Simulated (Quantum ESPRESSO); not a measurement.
Output of a Quantum ESPRESSO run (abridged):

```
     Message from routine setup:
     using ibrav=0 with symmetry is DISCOURAGED, use correct ibrav instead
     G-vector sticks info
     --------------------
     sticks:   dense  smooth     PW     G-vecs:    dense   smooth      PW
     Sum         595     475    151                38179    27237    4505

     bravais-lattice index     =            0
     lattice parameter (alat)  =       5.8636  a.u.
     unit-cell volume          =     571.5633 (a.u.)^3
     number of atoms/cell      =            8
     number of atomic types    =            2
     number of electrons       =       104.00
     number of Kohn-Sham states=           62
     kinetic-energy cutoff     =      50.0000  Ry
     charge density cutoff     =     250.0000  Ry
     scf convergence threshold =      1.0E-10
     mixing beta               =       0.3000
     number of iterations used =            8  plain     mixing
     Exchange-correlation= SLA  PW   PSX  PSC
                           (   1   4  10   8   0   0   0)

     crystal axes: (cart. coord. in units of alat)
               a(1) = (   1.000000   0.000000   0.000000 )
               a(2) = (  -0.500000   0.866025   0.000000 )
               a(3) = (   0.000000   0.000000   3.273743 )

     reciprocal axes: (cart. coord. in units 2 pi/alat)
               b(1) = (  1.000000  0.577350 -0.000000 )
               b(2) = (  0.000000  1.154701  0.000000 )
               b(3) = (  0.000000 -0.000000  0.305461 )

     ./zn_pbesol_v1.uspp.F.UPF
     Pseudo is Ultrasoft, Zval = 20.0
     Using radial grid of  943 points,  6 beta functions with:
     Q(r) pseudized with  8 coefficients,  rinner =    1.100   1.100   1.100
                                                       1.100   1.100

     ./o_pbesol_v1.2.uspp.F.UPF
     Pseudo is Ultrasoft + core correction, Zval =  6.0
     Using radial grid of  737 points,  5 beta functions with:
   [... lines left out ...]
         1        Zn     tau(   1) = (  0.0000000  0.0000000  0.0000000  )
         2        Zn     tau(   2) = (  0.0000000  0.0000000  0.5000000  )
         3        Zn     tau(   3) = (  0.6666667  0.3333333  0.7501800  )
         4        Zn     tau(   4) = (  0.3333333  0.6666667  0.2501800  )
         5        O      tau(   5) = (  0.0000000  0.0000000  0.8121600  )
         6        O      tau(   6) = (  0.0000000  0.0000000  0.3121600  )
         7        O      tau(   7) = (  0.6666667  0.3333333  0.5632900  )
         8        O      tau(   8) = (  0.3333333  0.6666667  0.0632900  )

     number of k points=    20  Fermi-Dirac smearing, width (Ry)=  0.0073
                       cart. coord. in units 2pi/alat
        k(    1) = (   0.0000000   0.0000000   0.0000000), wk =   0.0104167
        k(    2) = (   0.0000000   0.0000000   0.1018202), wk =   0.0208333
        k(    3) = (   0.0000000   0.1443376   0.0000000), wk =   0.0625000
   [... 17 lines left out ...]

     Dense  grid:    38179 G-vectors     FFT dimensions: (  30,  30, 100)

     Smooth grid:    27237 G-vectors     FFT dimensions: (  27,  27,  90)

     Initial potential from superposition of free atoms

     starting charge     103.9995, renormalised to     104.0000
     Self-consistent Calculation

     iteration #  1     ecut=    50.00 Ry     beta= 0.30
     Davidson diagonalization with overlap

---- Real-time Memory Report at c_bands before calling an iterative solver
           166 MiB given to the printing process from OS
           104 MiB allocation reported by mallinfo(arena+hblkhd)
------------------
     ethr =  1.00E-02,  avg # of iterations =  3.4

     total energy              =   -1973.85822492 Ry
     estimated scf accuracy    <       1.56842263 Ry

     iteration #  2     ecut=    50.00 Ry     beta= 0.30
     Davidson diagonalization with overlap

---- Real-time Memory Report at c_bands before calling an iterative solver
           248 MiB given to the printing process from OS
           115 MiB allocation reported by mallinfo(arena+hblkhd)
------------------
     ethr =  1.51E-03,  avg # of iterations =  2.0

     total energy              =   -1974.10567186 Ry
     estimated scf accuracy    <       0.06413982 Ry

     iteration #  3     ecut=    50.00 Ry     beta= 0.30
   [... lines left out ...]
------------------
     ethr =  6.17E-05,  avg # of iterations =  6.0

     total energy              =   -1974.10739518 Ry
     estimated scf accuracy    <       0.01837323 Ry

   [... 7 blocks of this kind left out ...]

     iteration # 11     ecut=    50.00 Ry     beta= 0.30
     Davidson diagonalization with overlap

---- Real-time Memory Report at c_bands before calling an iterative solver
           260 MiB given to the printing process from OS
           129 MiB allocation reported by mallinfo(arena+hblkhd)
------------------
     ethr =  3.38E-11,  avg # of iterations =  2.0

     total energy              =   -1974.10675204 Ry
     estimated scf accuracy    <          1.9E-10 Ry

     iteration # 12     ecut=    50.00 Ry     beta= 0.30
     Davidson diagonalization with overlap

---- Real-time Memory Report at c_bands before calling an iterative solver
           260 MiB given to the printing process from OS
           129 MiB allocation reported by mallinfo(arena+hblkhd)
------------------
     ethr =  1.85E-13,  avg # of iterations =  2.0
     End of self-consistent calculation

          k = 0.0000 0.0000 0.0000 (  3439 PWs)   bands (ev):

  -112.6012-112.6011-112.5907-112.5907 -66.9656 -66.9649 -66.9622 -66.9622
   -66.9622 -66.9622 -66.9527 -66.9527 -66.9525 -66.9525 -66.9517 -66.9512
    -8.2898  -7.8714  -7.8205  -7.3635   3.9279   3.9643   3.9976   4.3063
     4.3178   4.3178   4.4175   4.4175   4.4964   4.4964   4.5961   4.5961
     5.9570   5.9570   5.9828   5.9828   6.0835   6.0835   6.1464   6.1464
     6.4456   8.3121   8.3433   9.7847   9.7847  10.2663  10.2663  10.2852
    10.2852  10.6743  10.7434  10.7434  11.5456  14.1967  14.3927  16.4787
    18.9942  21.0060  21.3650  24.3091  24.3092  24.4723

     occupation numbers
     1.0000   1.0000   1.0000   1.0000   1.0000   1.0000   1.0000   1.0000
     1.0000   1.0000   1.0000   1.0000   1.0000   1.0000   1.0000   1.0000
     1.0000   1.0000   1.0000   1.0000   1.0000   1.0000   1.0000   1.0000
     1.0000   1.0000   1.0000   1.0000   1.0000   1.0000   1.0000   1.0000
     1.0000   1.0000   1.0000   1.0000   1.0000   1.0000   1.0000   1.0000
     1.0000   1.0000   1.0000   1.0000   1.0000   1.0000   1.0000   0.9999
     0.9999   0.9973   0.9946   0.9946   0.0575   0.0000   0.0000   0.0000
     0.0000   0.0000   0.0000   0.0000   0.0000   0.0000

          k = 0.0000 0.0000 0.1018 (  3451 PWs)   bands (ev):

  -112.6012-112.6011-112.5907-112.5907 -66.9654 -66.9650 -66.9623 -66.9623
   -66.9622 -66.9622 -66.9527 -66.9527 -66.9527 -66.9527 -66.9515 -66.9514
    -8.2326  -8.0734  -7.6089  -7.4304   3.8923   3.9455   4.0912   4.2417
     4.3353   4.3353   4.3802   4.3802   4.5333   4.5333   4.5783   4.5783
     5.9646   5.9646   5.9779   5.9779   6.0978   6.0978   6.1296   6.1296
     6.7338   7.4417   9.2367   9.8525   9.8525  10.0342  10.0342  10.0965
    10.5116  10.5116  10.6815  10.6815  12.1899  13.2081  15.3222  16.1335
    19.3049  20.0683  22.5955  24.0532  24.3707  24.3719

     occupation numbers
     1.0000   1.0000   1.0000   1.0000   1.0000   1.0000   1.0000   1.0000
     1.0000   1.0000   1.0000   1.0000   1.0000   1.0000   1.0000   1.0000
   [... lines left out ...]
     the Fermi energy is    11.2659 ev
!    total energy              =   -1974.10675206 Ry
   [... lines left out ...]

     The total energy is F=E-TS. E is the sum of the following terms:
     one-electron contribution =   -1541.75481117 Ry
     hartree contribution      =     820.11632105 Ry
     xc contribution           =    -196.66533922 Ry
     ewald contribution        =   -1055.80287183 Ry

     convergence has been achieved in  12 iterations

     Forces acting on atoms (cartesian axes, Ry/au):

     atom    1 type  1   force =     0.00000000    0.00000000   -0.00145357
     atom    2 type  1   force =     0.00000000    0.00000000   -0.00145357
     atom    3 type  1   force =     0.00000000    0.00000000    0.00017439
     atom    4 type  1   force =    -0.00000000    0.00000000    0.00017439
     atom    5 type  2   force =    -0.00000000    0.00000000    0.00452163
     atom    6 type  2   force =    -0.00000000   -0.00000000    0.00452163
     atom    7 type  2   force =     0.00000000   -0.00000000   -0.00324245
     atom    8 type  2   force =     0.00000000    0.00000000   -0.00324245

     Total force =     0.008137     Total SCF correction =     0.000023

          total   stress  (Ry/bohr**3)                   (kbar)     P=      198.71
   0.00136942   0.00000000   0.00000000          201.45        0.00        0.00
   0.00000000   0.00136942   0.00000000            0.00      201.45        0.00
   0.00000000   0.00000000   0.00131356            0.00        0.00      193.23

   JOB DONE.
```

Problem. Write an input that gives this output.

Solution. Other spellings and defaults could give the same log, and not every line can be read from it. The input that was run (DFT, PBEsol, plane waves, GBRV 1.5 ultrasoft (PBESOL) pseudopotentials):

```fortran
&CONTROL
    calculation = 'scf',
    prefix = 'scf',
    outdir = './work',
    pseudo_dir = './',
    verbosity = 'high',
    tprnfor = .true.,
    tstress = .true.,
/
&SYSTEM
    ibrav = 0,
    nat = 8,
    ntyp = 2,
    ecutwfc = 50,
    ecutrho = 250,
    occupations = 'smearing',
    smearing = 'fd',
    degauss = 0.0073499,
/
&ELECTRONS
    conv_thr = 1.0d-10,
    mixing_beta = 0.3,
/
ATOMIC_SPECIES
Zn    65.3800  zn_pbesol_v1.uspp.F.UPF
O     15.9990  o_pbesol_v1.2.uspp.F.UPF
CELL_PARAMETERS {bohr}
   5.8635823770     0.0000000000     0.0000000000
  -2.9317911885     5.0780112957     0.0000000000
   0.0000000000     0.0000000000    19.1958644301
ATOMIC_POSITIONS {crystal}
Zn    0.0000000000    0.0000000000    0.0000000000
Zn    0.0000000000    0.0000000000    0.5000000000
Zn    0.6666666667    0.3333333333    0.7501800000
Zn    0.3333333333    0.6666666667    0.2501800000
O     0.0000000000    0.0000000000    0.8121600000
O     0.0000000000    0.0000000000    0.3121600000
O     0.6666666667    0.3333333333    0.5632900000
O     0.3333333333    0.6666666667    0.0632900000
K_POINTS {automatic}
8 8 3  0 0 0
```

The starting cell was generated: these elements placed on a structure prototype, without a prior relaxation; it need not be a known phase or ordering of this composition. Its lattice was rescaled by a random factor within 2.5 % of one. With a pressure of about 20 GPa the cell is away from its equilibrium volume at this level.
